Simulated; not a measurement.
Levels about the gap of amorphous Ti$_{20}$O$_{37}$N$_{2}$ (59 atoms in a cell of 749 Å³, 3.50 g/cm³; zone centre alone, so wide bands show as single levels with stretches between that a denser mesh fills), at the geometry that PBE relaxed, where it gives 0.0 GPa on a denser mesh. The participation number counts the atoms over which a state spreads; weights are charges in smoothed Voronoi cells. The levels come from a single point, so bond lengths are those of that geometry. Method of the levels: PBE, scalar-relativistic without spin-orbit coupling. Sampling: the zone centre alone; Fermi-Dirac width 0.02 eV; no spin polarisation, so the two electrons in the highest filled level, which lies mostly on Ti, are held paired. A spin-polarised run, not made here, could split this level and change the gap. The 0.21 eV between the highest filled and the lowest empty level is a value of this cell at the zone centre alone.

The cell was made by melting and quenching with the CHGNet potential and then relaxed with DFT. O and N atoms were pushed apart under 1.9 Å during the dynamics, to hinder bonds among them. The hot cell started wider than the set density and was brought back towards it in steps. It is the lowest in DFT energy of 2 quenches. It is a model cell: composition and starting density were chosen by hand, and all elements were melted together. No dispersion term was used. Its density started from a set value of 3.60 and ended at 3.50 g/cm³. The simulated quench (nominally 570 K/ps over its main leg) is rapid and tends to freeze in more defects than a deposited or slowly cooled glass has. One small periodic cell is one sample of the glass; other quenches scatter about these values. Volume and shape were free in the relaxation. On a 2×2×2 Γ-centred mesh force components of up to 0.26 eV/Å stay, since the relaxation ran on the zone centre alone.

```json
[
 {"E - E(highest filled), eV": "-2.79", "filling": "filled", "participation number": "14.2", "largest on": "O, 3 neighbours", "weight O": "0.92", "weight Ti": "0.08", "weight N": "0.00"},
 {"E - E(highest filled), eV": "-2.77", "filling": "filled", "participation number": "17.2", "largest on": "O, 3 neighbours", "weight O": "0.92", "weight Ti": "0.08", "weight N": "0.00"},
 {"E - E(highest filled), eV": "-2.73", "filling": "filled", "participation number": "23.3", "largest on": "O, 2 neighbours", "weight O": "0.92", "weight Ti": "0.08", "weight N": "0.00"},
 {"E - E(highest filled), eV": "-2.61", "filling": "filled", "participation number": "13.7", "largest on": "O, 2 neighbours", "weight O": "0.92", "weight Ti": "0.07", "weight N": "0.00"},
 {"E - E(highest filled), eV": "-1.91", "filling": "filled", "participation number": "7.2", "largest on": "N, 3 neighbours", "weight O": "0.22", "weight Ti": "0.34", "weight N": "0.44"},
 {"E - E(highest filled), eV": "-0.60", "filling": "filled", "participation number": "8.1", "largest on": "N, 3 neighbours", "weight O": "0.19", "weight Ti": "0.36", "weight N": "0.44"},
 {"E - E(highest filled), eV": "0.00", "filling": "filled", "participation number": "9.6", "largest on": "Ti, 5 neighbours", "weight O": "0.19", "weight Ti": "0.80", "weight N": "0.00"},
 {"E - E(highest filled), eV": "0.21", "filling": "empty", "participation number": "16.8", "largest on": "Ti, 5 neighbours", "weight O": "0.19", "weight Ti": "0.77", "weight N": "0.04"},
 {"E - E(highest filled), eV": "0.29", "filling": "empty", "participation number": "14.5", "largest on": "Ti, 6 neighbours", "weight O": "0.21", "weight Ti": "0.79", "weight N": "0.01"},
 {"E - E(highest filled), eV": "0.34", "filling": "empty", "participation number": "15.4", "largest on": "Ti, 5 neighbours", "weight O": "0.19", "weight Ti": "0.80", "weight N": "0.01"},
 {"E - E(highest filled), eV": "0.39", "filling": "empty", "participation number": "21.7", "largest on": "Ti, 6 neighbours", "weight O": "0.20", "weight Ti": "0.79", "weight N": "0.01"},
 {"E - E(highest filled), eV": "0.47", "filling": "empty", "participation number": "20.8", "largest on": "Ti, 6 neighbours", "weight O": "0.18", "weight Ti": "0.80", "weight N": "0.02"},
 {"E - E(highest filled), eV": "0.51", "filling": "empty", "participation number": "17.9", "largest on": "Ti, 6 neighbours", "weight O": "0.19", "weight Ti": "0.80", "weight N": "0.01"},
 {"E - E(highest filled), eV": "0.58", "filling": "empty", "participation number": "18.5", "largest on": "Ti, 6 neighbours", "weight O": "0.19", "weight Ti": "0.79", "weight N": "0.02"}
]
```

Most localised among these is the filled level at -1.91 eV, on a N atom, which has 3 neighbours (N 1.33 Å, Ti 1.91 Å, Ti 2.03 Å). The two N atoms are thus bonded to each other and take up fewer electrons than two separate nitride ions would, which fits the filled level on Ti.
